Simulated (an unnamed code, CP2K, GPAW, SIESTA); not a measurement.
**Code comparison for CdSe (P6_3mc, 8 atoms in the cell)**

Band-structure calculation.

```
CdSe
1.0
    4.40678     0.00000     0.00000
   -2.20339     3.81638     0.00000
    0.00000     0.00000    14.42666
Cd Se
4 4
Cartesian
  0.00000   0.00000   0.00000
  0.00000   0.00000   7.21333
  2.20339   1.27213  10.82259
  0.00000   2.54426   3.60926
  0.00000   0.00000  11.71676
  0.00000   0.00000   4.50343
  2.20339   1.27213   8.12639
  0.00000   2.54426   0.91306
```

Shared settings, as the unnamed code writes them: kpoints.mp_grid.grid = 4 4 1; scf.occupations.method = fermi_dirac; scf.occupations.width = 0.1 eV. Potentials and cutoffs stand in the table.

| code | model | gap along the path (eV) | smallest direct gap (eV) | cutoff |
|---|---|---|---|---|
| SIESTA | GGA PBE, numerical atomic orbitals DZP, PseudoDojo PBE standard norm-conserving potentials (rewritten from UPF to PSML) | 0.64 | 0.64 | grid 300 Ry |
| CP2K | PBE, GPW, TZVP-MOLOPT-SR-GTH basis, GTH-PBE potentials (GTH_POTENTIALS) | 0.45 | 0.45 | grid 500 Ry |
| unnamed code | PBE, default PAW files | 0.46 | 0.46 | 420 eV |
| GPAW | PBE, GPAW PAW datasets PBE (gpaw-data 1.0.1) | 0.46 | 0.46 | 600 eV |

The spread over the programs that give each value: gap along the path within 0.19 eV; smallest direct gap within 0.19 eV.

SIESTA and CP2K use small atom-centred bases, whose incompleteness enters pressures, forces and empty levels differently from a plane-wave cutoff.

In the gap along the path, SIESTA stands apart from the plane-wave programs.

The starting cell was generated: these elements placed on a structure prototype, without a prior relaxation; it need not be a known phase or ordering of this composition. Its lattice was rescaled by a random factor within 2.5 % of one.

Left out of this page: Quantum ESPRESSO (not drawn, or without a comparable value).

Keys are those of the unnamed code.
